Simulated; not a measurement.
## α-quartz-type GeO₂ (metastable phase): band gap by level of theory

No measured value is used here.

```json
[
 {"level (code)": "LDA", "value (eV)": "3.28 (indirect)", "cell (Å³/atom)": "13.53"},
 {"level (code)": "LDA+SOC", "value (eV)": "3.27 (indirect)", "cell (Å³/atom)": "13.53"},
 {"level (code)": "PBE", "value (eV)": "3.45 (indirect)", "cell (Å³/atom)": "13.53"},
 {"level (code)": "PBE-D4", "value (eV)": "3.32", "cell (Å³/atom)": "13.58"},
 {"level (code)": "r²SCAN+SOC", "value (eV)": "…", "cell (Å³/atom)": "13.53"},
 {"level (code)": "B3LYP (VWN-RPA form)", "value (eV)": "…", "cell (Å³/atom)": "13.53"},
 {"level (code)": "PBE0+SOC", "value (eV)": "6.06 (indirect)", "cell (Å³/atom)": "13.53"}
]
```

Task: Some entries are withheld; supply them.

Result: 
- r²SCAN+SOC, value (eV): 4.07 (indirect)
- B3LYP (VWN-RPA form), value (eV): 5.53 (indirect)

Computed values are for a static lattice. Spin–orbit coupling is included only where a level's name says +SOC; with heavier elements it mostly lowers gaps and can invert bands.  PBE-D4: the gap is read on the k mesh or supercell of the run alone and can be too large. Values are at the measured cell (atoms relaxed with PBEsol); PBE-D4 at the level's own equilibrium cell. Cutoffs and k meshes differ between the levels. The program's density-functional and Hartree–Fock values are scalar-relativistic unless marked +SOC, with PAW data made under PBE.
